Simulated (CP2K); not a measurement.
```yaml
crystal:
  lattice:
    - [3.97527, 0.00000, 0.00000]
    - [-1.98763, 3.44268, 0.00000]
    - [0.00000, 0.00000, 6.56420]
  atoms:
    - { symbol: Y, position: [0.33333, 0.66667, 0.99216] }
    - { symbol: Zn, position: [0.00000, 0.00000, 0.37651] }
    - { symbol: Cu, position: [0.66667, 0.33333, 0.63951] }
    - { symbol: P, position: [0.66667, 0.33333, 0.25670] }
    - { symbol: P, position: [0.00000, 0.00000, 0.74274] }
```

Method: LDA (Pade form), GPW, DZVP-MOLOPT-SR-GTH basis, GTH-PADE potentials (GTH_POTENTIALS) run with CP2K 2026.2.

The set-up and first iterations of a CP2K log for YZnCuP2 (P3m1, 5 atoms in the cell):

```
 GLOBAL| Method name                                                        CP2K
 GLOBAL| Project name                                                        scf
 GLOBAL| Run type                                                   ENERGY_FORCE

 CELL| Volume [angstrom^3]:                                            89.834884
 CELL| Vector a [angstrom]:       3.975     0.000     0.000   |a| =     3.975267
 CELL| Vector b [angstrom]:      -1.988     3.443     0.000   |b| =     3.975268
 CELL| Vector c [angstrom]:       0.000     0.000     6.564   |c| =     6.564198
 CELL| Angle (b,c), alpha [degree]:                                    90.000000
 CELL| Angle (a,c), beta  [degree]:                                    90.000000
 CELL| Angle (a,b), gamma [degree]:                                   120.000001
 CELL| Numerically orthorhombic:                                              NO
   [... lines left out ...]
 BRILLOUIN| K-point symmetry accuracy                               0.100000E-05
 BRILLOUIN| K-Point point group symmetrization                               OFF
 BRILLOUIN| Wavefunction type                                            COMPLEX
 BRILLOUIN| List of Kpoints [2 Pi/Bohr]                                       51
 BRILLOUIN| Number           Weight            X              Y              Z
 BRILLOUIN|     1           0.02000       -0.40000       -0.40000       -0.25000
 BRILLOUIN|     2           0.02000       -0.40000       -0.40000        0.00000
 BRILLOUIN|     3           0.02000       -0.40000       -0.40000        0.25000
   [... 48 lines left out ...]
 *******************************************************************************

 Extrapolation method: initial_guess

 Re-scaling the density matrix to get the right number of electrons
                  # Electrons              Trace(P)               Scaling factor
                           44                44.000                        1.000

 Number of electrons:                                                         44
 Number of occupied orbitals:                                                 22
 Number of molecular orbitals:                                                30

 Number of orbital functions:                                                102
 Number of independent orbital functions:                                    102
 SCF WAVEFUNCTION OPTIMIZATION

  Step     Update method      Time    Convergence         Total energy    Change
     1 NoMix/Diag. 0.20E+00      -     1.45579947      -160.7869563297 -1.61E+02
     2 Broy./Diag. 0.20E+00      -     0.50415932      -164.9713488478 -4.18E+00
     3 Broy./Diag. 0.20E+00      -     0.11795197      -159.2576768898  5.71E+00
     4 Broy./Diag. 0.20E+00      -     0.15831297      -159.8839028306 -6.26E-01
     5 Broy./Diag. 0.20E+00      -     0.06193881      -161.0623167992 -1.18E+00
     6 Broy./Diag. 0.20E+00      -     0.01923705      -160.3029397799  7.59E-01
```

Problem. The input sets EPS_SCF 1E-6 and MAX_SCF 100. Will this run converge, and how will it end?

Solution. The run ended unconverged after 100 iterations. The total energy had settled, but the value in the Convergence column kept jumping and was still above EPS_SCF at the last step. It gives no final result for the task that was set. The log goes on:

```
   [... 90 lines left out ...]
    97 Broy./Diag. 0.20E+00      -     0.00000827      -160.4255826981  5.30E-09
    98 Broy./Diag. 0.20E+00      -     0.00000332      -160.4255827032 -5.09E-09
    99 Broy./Diag. 0.20E+00      -     0.00021990      -160.4255827225 -1.93E-08
   100 Broy./Diag. 0.20E+00      -     0.00024448      -160.4255827136  8.90E-09
  Leaving inner SCF loop after reaching   100 steps.

  Overlap energy of the core charge distribution:               0.00000000168591
  Self energy of the core charge distribution:               -248.71472376874524
  Core Hamiltonian energy:                                     69.55361861952453
  Hartree energy:                                              43.74011015681224
  Exchange-correlation energy:                                -24.75085786373730
  Electronic entropic energy:                                  -0.25372985920390
  Fermi energy:                                                 0.27047174799885

  Total energy:                                              -160.42558271360292
  Total energy (extrapolated to T->0):                       -160.29871778400096

 *******************************************************************************
 *   ___                                                                       *
   [... lines left out ...]
 * /| |                                                                        *
 * / \                                                            qs_scf.F:702 *
 *******************************************************************************

 ===== Routine Calling Stack =====

            4 scf_env_do_scf
            3 qs_energies
            2 qs_forces
            1 CP2K
Abort(1) on node 0 (rank 0 in comm 0): application called MPI_Abort(MPI_COMM_WORLD, 1) - process 0
```

The starting cell comes from a database of computed structures (which also holds hypothetical and non-ambient phases and stackings), without a prior relaxation at this level. Its lattice was rescaled by up to half a per cent. One atom was moved a little off its site on purpose. Values carry the incompleteness of an atom-centred basis.

The run was DFT LDA (Pade form), GPW, DZVP-MOLOPT-SR-GTH basis, GTH-PADE potentials (GTH_POTENTIALS). Main settings of its input:

- CUTOFF = 600 Ry
- REL_CUTOFF = 50 Ry
- SMEAR/METHOD = FERMI_DIRAC
- ELECTRONIC_TEMPERATURE = 11604.5 K
- KPOINTS/SCHEME = MONKHORST-PACK 5 5 4
- GAMMA_CENTERED = T
- XC_FUNCTIONAL = PADE
- Y/BASIS_SET = DZVP-MOLOPT-SR-GTH
- Y/POTENTIAL = GTH-PADE-q11
- Zn/BASIS_SET = DZVP-MOLOPT-SR-GTH
- Zn/POTENTIAL = GTH-PADE-q12
- Cu/BASIS_SET = DZVP-MOLOPT-SR-GTH
